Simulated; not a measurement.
Base system: ScAl3 in the Cu3Au type structure (space group Pm-3m, No. 221; a = 4.107 Å; relaxed with 0.1 eV smearing). Axes: x, y, z lie along the cube axes.

Level of theory: PBE, no spin-orbit coupling.

Now apply this change: tensor shear ε_xy = +1.67 % (engineering shear γ = 0.0334); the atoms relax in the strained cell.

Question: Predict the stress tensor and what it implies for the stiffness.

Answer: Stress of the strained cell less that of the base (GPa, compression positive):
```
    0.2    -2.4     0.0
   -2.4     0.2     0.0
    0.0     0.0     0.0
```

Then −Δσ/γ with γ = 2ε = 0.0334 gives secant stiffness values (nonlinear terms included at this strain): C66 ≈ 70 GPa.

As a check, the harmonic strain energy −½ V₀ Δσ:ε is 4.2 meV/atom; the computed energy rise is 4.2 meV/atom.

Stability against distortions was not tested. The final runs are not spin-polarised.
